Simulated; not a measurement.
**LiCl under a change: biaxial strain +2.00 %, plane normal [001], relaxed out of plane**

Base system: LiCl in the rock salt structure (space group Fm-3m, No. 225; a = 5.150 Å). Axes: x, y, z lie along the cube axes.

Perturbation: biaxial strain +2.00 %, plane normal [001], relaxed out of plane (Cartesian); in-plane vectors clamped, the third vector and the atoms free.

Computed with PBE, PAW, 420 eV (no spin-orbit coupling). Settings: 11×11×11 k-points, 0.05 eV Fermi–Dirac smearing.

The volume per atom grows by 0.405 Å³ (17.08 Å³ → 17.48 Å³) and the shortest interatomic distance decreases by 0.041 Å, from 2.575 Å to 2.534 Å. The energy increases by 2.1 meV/atom and the pressure (mean of the normal stresses, compression positive) goes from zero to -0.63 GPa. The band gap falls by 0.16 eV (6.26 eV → 6.10 eV) and the gap character stays direct at Γ. The valence-band top at Γ (three highest levels, from the VBM) amounts to 0.00, 0.00, -0.11 eV and the valley order (the lowest conduction-band minima on the path, energy above the VBM, named in the base's zone) goes from Γ 6.26 eV; L along ⟨111⟩ 6.73 eV to Γ 6.10 eV; L along [1-1-1] 6.67 eV. The out-of-plane strain comes out as -1.60 % and the ratio −ε⊥/ε∥ comes out as 0.80. The mean in-plane stress (compression positive) is -0.9 GPa.

Cost of the whole job for the changed cell (relaxation, final SCF and bands): around 17 core-seconds (rough).

No phonon test of stability was made. k-point labels follow each cell's own Brillouin zone.
